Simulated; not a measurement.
Defect: Ti-vacancy pair (Ti on one host Cu site, one Cu site vacant) in fcc Cu, neutral cell. The step: the Ti atom itself jumps into the vacancy (Ti-vacancy distance between ideal sites 2.57 Å throughout); the atom moves 2.29 Å along (0.00, 0.45, 0.45) of the unit cell; the moving atom starts with neighbours 4 Cu at 2.56, 2 Cu at 2.59, 4 Cu at 2.64, Cu at 2.68 Å and ends with 4 Cu at 2.56, 2 Cu at 2.59, 4 Cu at 2.64, Cu at 2.68 Å. A PBE band (plane-wave PAW, a 2×2×2 k-point mesh shifted by half a step, 32 host sites, 39 SCF runs with any check of the saddle's order, static, no finite-size correction) gives a forward barrier of 0.74 eV. The program found a first-order saddle point. Forms of the defect that were not tried may lie lower. The start lies 0.070 eV above the lowest site run (PBE).

Single points at the band's start and saddle point can refine it. Rough cost of one point, in units of the band's mean SCF on the same machine:

| Level | Cost of one point |
|---|---|
| PBE, a 4×4×4 k-point mesh shifted by half a step | about 7 |
| r2SCAN at 500 eV, a 2×2×2 k-point mesh shifted by half a step | about 3 |

**Question.** Which of these move the barrier by more than 0.1 eV, and how far does each move it?

**Answer.** PBE, a 4×4×4 k-point mesh shifted by half a step: -0.24 eV; r2SCAN at 500 eV, a 2×2×2 k-point mesh shifted by half a step: +0.02 eV. Each functional is compared with PBE at the same k-points.

The program is an electronic-structure code.
